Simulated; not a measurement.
We consider NbAgN2 (model structure, started from the TaCuN2 type, R-3m, No. 166, 4 atoms in the cell), described by PBE0 form with 10 % exact exchange (plane waves, PAW).

Run with plane-wave cutoff 460 eV, 10×10×10 k mesh, Fermi–Dirac smearing 0.01 eV, no spin polarisation, scalar-relativistic PAW data made under PBE.

Cell (relaxed with PBEsol):

```cif
data_AgN2Nb
_chemical_formula_sum 'Nb1 Ag1 N2'
_space_group_name_H-M_alt 'P 1'
_space_group_IT_number 1
_cell_length_a 6.48478
_cell_length_b 6.48478
_cell_length_c 6.48478
_cell_angle_alpha 27.848
_cell_angle_beta 27.848
_cell_angle_gamma 27.848
loop_
_space_group_symop_operation_xyz
  'x, y, z'
loop_
_atom_site_label
_atom_site_type_symbol
_atom_site_fract_x
_atom_site_fract_y
_atom_site_fract_z
_atom_site_occupancy
Nb1 Nb 0.50000 0.50000 0.50000 1
Ag1 Ag 0.00000 0.00000 0.00000 1
N1 N 0.11012 0.11012 0.11012 1
N2 N 0.88988 0.88988 0.88988 1
```

Question: Predict the band gap, smallest direct gap on the k points sampled and Γ–Γ gap.

Answer: 
- band gap = 1.26 eV
- smallest direct gap on the k points sampled = 1.37 eV
- Γ–Γ gap = 2.24 eV

Note: the relaxation could raise the start's symmetry but not lower it, so the cell can be a saddle point; cell and atoms aren't relaxed at this level (largest force component 0.24 eV/Å, pressure 4.8 GPa).

Spin–orbit coupling is not included.

It cost roughly 20 core-minutes of CPU time.

A model structure was made by putting elements into a prototype or built by hand; it is no filed structure, need not be a known phase, and can be a saddle point held by its symmetry.
